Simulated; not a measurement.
Cubic perovskite KMgF3, treated with PBE (PAW).

Numerical settings: plane-wave cutoff 520 eV, 6×6×6 k mesh, perturbation theory, scalar-relativistic PAW data made under PBE.

The cell has the measured lattice: a = b = c = 3.990 Å, α = β = γ = 90.00°.

Question: Predict the electronic dielectric constant ε∞ and dielectric constant ε0 (ions relaxed).

Answer: 
- electronic dielectric constant ε∞: 2.09
- dielectric constant ε0 (ions relaxed): 6.41

Measured, for comparison: high-frequency dielectric constant 1.85 (room temperature, no zero-point or thermal correction; as tabulated in Dubrovin et al. (2021), arXiv:2110.13026); static dielectric constant 5.39 (room temperature, no zero-point or thermal correction, our sources range from 5.39 to 6.97; as tabulated in Dubrovin et al. (2021), arXiv:2110.13026). Computed (rounded) less measured: high-frequency dielectric constant +13 % (not all of it PBE's miss, since the tabulated value is lower than the crystal's refractive index in visible light suggests), static dielectric constant not scored (sources differ).

Note: the cell isn't this level's own, so it is under some stress, which shifts stiffness and frequencies.
